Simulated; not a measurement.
## TlI (Cmcm, No. 63)

Method: r²SCAN (PAW).

Numerical settings: plane-wave cutoff 500 eV, 10×10×8 k mesh (along the axes of the cell as run), Fermi–Dirac smearing 0.05 eV, scalar-relativistic PAW data made under PBE.

Cell: relaxed at this level.

```json
{
 "volume_per_atom": "40.22 Å³/atom",
 "band_gap": "2.58 eV (on the SCF k mesh)"
}
```

Note: the cell comes from a level without a dispersion term, which matters for the spacing of layers, chains or molecules.

Spin–orbit coupling is not included; with these elements it can move the gap by several tenths of an eV or more.

Computed values are for the static lattice.
